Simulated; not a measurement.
A periodic model of molten Hf$_{18}$O$_{33}$N$_{2}$: The frame is taken from the liquid, at a set temperature of 3300 K (mean kinetic temperature of the stretch 3517 K), run with the CHGNet potential and a short-range wall. O and N atoms were pushed apart under 1.9 Å during the dynamics, to hinder bonds among them. The volume is set by the preparation, not predicted. It is a model cell: composition and starting density were chosen by hand, and all elements were melted together. The stretch lasted under a few ps.

```xyz
53
Lattice="8.8043 0.0000 0.0000 0.0000 8.8043 0.0000 0.0000 0.0000 8.8043" Properties=species:S:1:pos:R:3 pbc="T T T"
Hf     8.1104     2.5903     4.6804
Hf     3.2184     3.7075     2.1139
Hf     4.2547     6.4937     3.5824
Hf     4.6788     0.7714     0.8510
Hf     1.5341     7.1526     0.1179
Hf     6.1741     4.8318     5.3377
Hf     4.6465     6.4633     8.1648
Hf     7.3805     7.6410     8.1209
Hf     8.5145     1.9899     0.9495
Hf     8.1934     4.4580     7.7518
Hf     6.8870     8.6360     3.8636
Hf     5.5572     1.1121     6.0546
Hf     3.0573     1.1615     3.9074
Hf     6.5487     4.9847     1.8355
Hf     3.0903     3.8796     5.6338
Hf     0.9751     8.4127     5.4613
Hf     0.9535     5.5487     3.7744
Hf     1.7907     1.4140     7.7782
O      8.7413     8.7463     0.2122
O      8.1372     0.7957     2.6915
O      0.7961     1.4720     4.6914
O      3.7500     1.7357     8.0559
O      5.0731     8.7999     4.5369
O      3.6547     7.8442     0.8383
O      5.7403     8.0242     2.3483
O      0.1278     6.3488     7.5333
O      8.7442     2.6403     7.6903
O      4.3790     2.0442     2.2559
O      2.3454     2.3161     6.1531
O      8.2028     3.6636     2.8448
O      0.5063     5.4060     1.3056
O      4.2995     2.3807     5.0850
O      2.7111     5.8364     4.6753
O      6.2441     0.9272     0.2009
O      6.4485     6.4014     0.5017
O      4.6471     4.7683     0.5658
O      4.4059     5.2795     5.8613
O      2.1734     3.5297     3.8420
O      6.3444     2.8954     6.3740
O      6.4568     1.6066     4.2581
O      8.4459     4.0710     5.7134
O      1.6257     2.5790     0.9892
O      2.8590     5.8177     7.6597
O      6.4354     5.2907     7.1450
O      5.3552     8.2423     7.2730
O      7.8561     8.5982     6.2565
O      8.4172     6.6971     4.5622
O      7.3093     3.6297     0.7952
O      4.9964     4.5035     3.1126
O      2.4973     8.1839     3.6383
O      2.5213     5.8912     2.0647
N      6.0769     6.2693     4.1638
N      1.9545     8.1875     7.1430
```

The numbers are results of PBE, scalar-relativistic without spin-orbit coupling (plane waves to 420 eV, PAW), not measurements. Sampling: the zone centre alone; Fermi-Dirac width 0.1 eV; no spin polarisation.

### Question
What static pressure (without the ions' kinetic part) does the frame have on this sampling and cutoff?

### Answer
10.06 GPa

### Question
Predict the force on each atom.

### Answer

```csv
atom,Fx,Fy,Fz
Hf1,-1.42,-1.03,-4.31
Hf2,1.04,4.19,-4.13
Hf3,-0.75,3.00,-1.61
Hf4,-4.90,-2.89,0.50
Hf5,2.54,-4.54,1.14
Hf6,0.65,-2.86,-0.37
Hf7,-2.73,-2.28,-0.41
Hf8,-0.76,2.55,-2.44
Hf9,-3.34,-0.52,3.84
Hf10,-1.71,1.98,1.44
Hf11,2.06,-7.57,-4.60
Hf12,-0.66,1.87,4.34
Hf13,2.13,2.48,0.46
Hf14,-0.72,0.56,1.73
Hf15,0.84,4.57,-0.24
Hf16,-2.49,-3.73,-0.59
Hf17,-0.37,-1.64,-4.72
Hf18,2.73,0.92,0.13
O19,2.67,0.47,0.37
O20,1.24,1.00,-1.80
O21,3.16,-3.47,-0.10
O22,-0.43,-0.70,0.86
O23,-6.52,-1.88,0.89
O24,-1.63,-1.29,-2.13
O25,-0.93,0.71,-0.44
O26,-0.46,0.66,0.92
O27,2.51,-3.97,1.25
O28,-2.81,0.63,3.11
O29,-3.82,-3.53,2.67
O30,0.14,0.13,3.90
O31,-2.27,1.91,-0.87
O32,-0.47,-0.03,-1.20
O33,-3.81,0.09,0.46
O34,9.27,0.97,-2.75
O35,1.18,1.30,0.18
O36,-0.09,-0.82,1.85
O37,1.39,0.18,1.51
O38,0.23,-0.74,-1.26
O39,1.69,-0.42,-0.23
O40,0.82,3.71,0.88
O41,1.66,5.15,0.96
O42,0.82,-1.10,0.29
O43,-1.55,0.37,1.63
O44,1.47,2.50,2.84
O45,0.72,-2.08,0.72
O46,-0.41,1.25,-0.99
O47,2.98,2.02,-0.42
O48,0.08,-1.79,-4.12
O49,-2.18,-1.14,0.06
O50,-0.79,0.14,1.17
O51,1.65,-1.39,2.29
N52,2.63,2.80,-2.08
N53,-0.28,3.33,-0.57
```
(forces in eV/Å)
